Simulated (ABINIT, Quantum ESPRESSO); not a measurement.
An ABINIT input for a self-consistent single point of Lu (P-1, 2 atoms in the cell) (DFT, PBE, plane waves, PAW (JTH v2.0 PBE PAW)):

```
# Lu, JTH v2.0 PBE PAW
pp_dirpath "./"
pseudos "Lu.GGA_PBE-JTH.xml"
acell 3*1.0 Angstrom
rprim
         3.4476890000    0.0000000000    0.0000000000
        -1.7238440000    2.9857870000    0.0000000000
         0.0000000000    0.0000000000    5.3371580000
natom 2
ntypat 1
znucl 71
typat 1 1
xcart
         0.0040237575    3.7555787708    2.5372158654
         3.2535711738    1.8867409256    7.5485510385
ecut 24
pawecutdg 48
pawxcdev 0
occopt 3
tsmear 0.00367493
nband 33
kptopt 1
ngkpt 7 7 4
nshiftk 1
shiftk 0 0 0
nstep 80
tolvrs 1.0e-10
prtwf 0
prtden 0
enunit 1
```

Q: Translate this input to Quantum ESPRESSO.

A: This is the input that was run; spellings and numerical settings could be chosen otherwise.

```fortran
&control
 calculation = 'scf',
 prefix = 'pwscf',
 outdir = './tmp',
 pseudo_dir = './',
 tprnfor = .true.,
 tstress = .true.,
/
&system
 ibrav = 0,
 nat = 2,
 ntyp = 1,
 ecutwfc = 50,
 ecutrho = 400,
 occupations = 'smearing',
 smearing = 'fd',
 degauss = 0.0073499,
/
&electrons
 conv_thr = 1e-10,
/
ATOMIC_SPECIES
Lu   174.9668  Lu.pbe-spdn-kjpaw_psl.1.0.0.UPF
ATOMIC_POSITIONS crystal
Lu    0.33342200    0.66560900    0.25156400
Lu    0.66657800    0.33439100    0.74843600
K_POINTS automatic
7 7 4  0 0 0
CELL_PARAMETERS angstrom
   3.44768900     0.00000000     0.00000000
  -1.72384400     2.98578700     0.00000000
   0.00000000     0.00000000     5.33715800
```

Basis settings and potentials, where a program has them, do not carry over. This input uses DFT, PBE, plane waves, PSlibrary PAW (PBE) pseudopotentials.

The starting cell comes from a database of computed structures (which also holds hypothetical and non-ambient phases and stackings), without a prior relaxation at this level. Its atoms were displaced at random from the sites of space group no. 194. For this run, on top of that: lattice scaled by 0.98.
